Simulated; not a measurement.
MgO under load (space group I4/mmm), PBE, rigid bands run with an electronic-structure code. Condition of this run: biaxial stress in (001) of -3 GPa (compression positive) (the target of the relaxation). Band gap 4.59 eV, N_c = 5.30e18 cm⁻³ and N_v = 2.13e20 cm⁻³ at 300 K, conductivity masses along y (a = (0.00, 2.13, 2.09) Å; b = (2.13, 0.00, 2.09) Å; c = (2.13, 2.13, 0.00) Å) of 0.348 mₑ (electrons) and 2.33 mₑ (holes). Take k_BT = 0.02585 eV.

### Question
What thermal injection velocity √(2k_BT/πm) limits a ballistic channel along the direction named?

### Answer
9.12e6 cm/s for electrons and 3.52e6 cm/s for holes, a ratio of √(m_h/m_e) = 2.59, for dilute carriers.

### Question
A film of it is 5 nm thick, with its normal along the direction named. Estimate the confinement energies in an infinite well.

### Answer
ħ²π²/(2m t²) = 0.376 eV·nm²/(m/mₑ × t²) gives 43.2 meV for electrons and 6.46 meV for holes, so the gap would widen to about 4.64 eV. Finite barriers and nonparabolic bands lower this, and with several valleys or bands the heaviest mass along the normal sets the lowest level, not this average.

### Question
Find the intrinsic carrier density and the intrinsic Fermi level.

### Answer
n_i = √(N_c N_v) exp(−E_g/2k_BT) = 3.36e19 × exp(−88.77) = 9.4e-20 cm⁻³. The level lies (k_BT/2) ln(N_v/N_c) = 48 meV from mid-gap (positive towards the conduction band). Each 0.1 eV added to the gap lowers n_i by a factor of 6.9.

Rigid bands with the computed gap; masses take one relaxation time for all states. Spin-orbit coupling is left out. Geometry: cell and atoms relaxed with PBEsol.
